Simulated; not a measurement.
# Two hops of interstitial Na in monoclinic ZrO2, charge state +1

System: interstitial Na in monoclinic ZrO2 (charge state +1). The numbers are results of PBE, PAW (plane waves to 420 eV), not measurements.

Settings: 96 host sites, the relaxed PBE lattice, the Γ point alone, smearing 0.01 eV, spin-restricted, no image-charge correction. Energies are static. The charge state is imposed; whether it is stable for some Fermi level was not computed. Sites that were not tried may lie lower.

Barriers: single points on a 2×2×2 k-point mesh shifted by half a step at the bands' geometries.

```tsv
Route	Start site over the lowest site run (eV)	Hop (Å)	Forward barrier (eV)	Backward barrier (eV)	Neighbours at the start	Neighbours at the saddle	Saddle order	Forward, on the band's own sampling (eV)
one Na atom jumps by itself	0.00	1.40	0.11	0.11	O at 2.06, O at 2.07, O at 2.17, O at 2.25, O at 2.32; Zr at 2.50 Å	4 O at 2.09, 2 O at 2.63; 2 Zr at 2.56 Å	not checked, on a symmetry element	0.11
one Na atom jumps by itself	0.00	3.46	2.58	2.58	O at 2.06, O at 2.07, O at 2.17, O at 2.25, O at 2.32; Zr at 2.50 Å	O at 1.94, O at 1.97, O at 2.09, O at 2.11; Zr at 2.40 Å	not checked	2.57
```

Paths come from climbing-image nudged elastic band runs. Of the routes that converged and passed our checks, the lowest saddle point lies 0.11 eV above the lowest of the sites run (one Na atom jumps by itself); other sites, such as split forms, and other routes may lie lower. Each site has only one such 1.40 Å hop, so by itself it moves Na back and forth between two neighbouring sites. Its 0.11 eV is thus not the barrier to long-range diffusion, which needs other hops too; the only other one run here, of 3.46 Å, costs 2.58 eV. A band can be held on a symmetry element, so unchecked saddle points there may be too high.

The whole set of runs took around 2.0 core-hours (rough).
